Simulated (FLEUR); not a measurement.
A self-consistent single point of YbGe2Ru2 (I4/mmm, 5 atoms in the cell) with FLEUR.

Level of theory: LDA (Perdew-Zunger), all-electron FLAPW (FLEUR), scalar-relativistic valence.

The change in words: lattice scaled by 0.98. Reference geometry:
```
CELL_PARAMETERS angstrom
     -2.13849     2.13849     4.96124
      2.13849    -2.13849     4.96124
      2.13849     2.13849    -4.96124
ATOMIC_POSITIONS crystal
  Yb 0.00000 0.00000 0.00000
  Ge 0.63113 0.63113 0.00000
  Ge 0.36887 0.36887 0.00000
  Ru 0.25000 0.75000 0.50000
  Ru 0.75000 0.25000 0.50000
```

Reference input (self-consistent single point, DFT, LDA (Perdew-Zunger), all-electron FLAPW (FLEUR), scalar-relativistic valence): Kmax = 3.8 1/bohr; GmaxXC = 11.4 1/bohr; xcFunctional = pz; jspins = 1; l_soc = F; mode = gauss; fermiSmearingEnergy = 0.00367493 Htr; mesh (inpgen div1-3) = 6 6 6; inpgen gamma flag = true; Gmax = 11.4 1/bohr; numbands = 0; maxIterBroyd = 15. This run's input differs from it in these lines:

```diff
@@ -3,5 +3,5 @@
 &input film=f /
--2.1384850000 2.1384850000 4.9612400000
-2.1384850000 -2.1384850000 4.9612400000
-2.1384850000 2.1384850000 -4.9612400000
+-2.0957150000 2.0957150000 4.8620150000
+2.0957150000 -2.0957150000 4.8620150000
+2.0957150000 2.0957150000 -4.8620150000
 1.8897261246
@@ -47,5 +47,5 @@
          <bravaisMatrix>
-            <row-1>   -4.0411509715652310     4.0411509715652310     9.3753848384105041</row-1>
-            <row-2>    4.0411509715652310    -4.0411509715652310     9.3753848384105041</row-2>
-            <row-3>    4.0411509715652310     4.0411509715652310    -9.3753848384105041</row-3>
+            <row-1>   -3.9603273852160892     3.9603273852160892     9.1878767636970693</row-1>
+            <row-2>    3.9603273852160892    -3.9603273852160892     9.1878767636970693</row-2>
+            <row-3>    3.9603273852160892     3.9603273852160892    -9.1878767636970693</row-3>
          </bravaisMatrix>
```

Output, abridged:

```
 Iteration:     1   Distance:     164.09431169 me/bohr^3
 Iteration:     2   Distance:      40.27186255 me/bohr^3
 Iteration:     3   Distance:      33.07802110 me/bohr^3
 Iteration:     4   Distance:       9.10397205 me/bohr^3
 Iteration:     5   Distance:      16.04825527 me/bohr^3
   [... 28 lines left out ...]
 Iteration:    34   Distance:       0.00013789 me/bohr^3
 Iteration:    35   Distance:       0.00006963 me/bohr^3
 Iteration:    36   Distance:       0.00003855 me/bohr^3
 Iteration:    37   Distance:       0.00000893 me/bohr^3
 Reset of history
 Run finished successfully
 Stop message:
   Structural relaxation: new displacements generated

[file out, last iteration]
             iter=     38
[...]
          total density-effective poten   -4.5707973001E+04
          total charge density-energy d   -6.9850334283E+02
 Updated energy parameters for spin:           1
[...]
 fermi energy and band-weighting factors:
   [... 5 lines left out ...]

[...]
FERMIE:
          first approx. to ef    (T=0)  :   0.398060 htr   (energy of the highest occ. eigenvalue)
          number of occ. states  (T=0)  :       1198
          first approx. to seigv (T=0)  : -17.186033 htr
          sum of weights of occ. states :  40.032407
          sum of semicore charge        :   0.000000 e
          fermi energy=   0.39723 har   work function= -10.80909 ev
   [... lines left out ...]
          total moment                 =     0.00000
 Direct bandgap for spin            1 :    2.4822592110963493E-003  Htr
 ---->    free energy=                    -27314.5985320499 htr
   [... lines left out ...]
 TOTAL FORCE FOR ATOM TYPE=  1  X=  0.000   Y=  0.000   Z=  0.000
                       FX_TOT= 0.000000 FY_TOT= 0.000000 FZ_TOT= 0.000000
 TOTAL FORCE FOR ATOM TYPE=  2  X=  0.000   Y=  0.000   Z= -6.778
                       FX_TOT= 0.000000 FY_TOT= 0.000000 FZ_TOT=-0.010415
 TOTAL FORCE FOR ATOM TYPE=  3  X=  0.000   Y=  3.960   Z= -4.594
                       FX_TOT= 0.000000 FY_TOT= 0.000000 FZ_TOT= 0.000000
```

The run converged in 37 iterations. FLEUR gives forces in its relaxation mode, with a further iteration, so its stop message speaks of a relaxation. 

The starting cell comes from a database of computed structures (which also holds hypothetical and non-ambient phases and stackings), without a prior relaxation at this level. For this run, on top of that: lattice scaled by 0.98. Spin-orbit coupling is off. Spin polarisation is off, so the local 4f moments that Yb carries in this compound are left out. Values depend on the basis (sphere radii, cutoffs, local orbitals), which need not be converged. The log's line on a gap gives a spacing of levels on this mesh, which the program prints for metals too. In the Gauss smearing mode the program sets the entropy term to zero, so the log's "free energy" is the internal energy.

These are the values that this program gave, and no reference: the default basis lacks the next d shell.

Cost on one core of a shared machine: roughly 7 min.
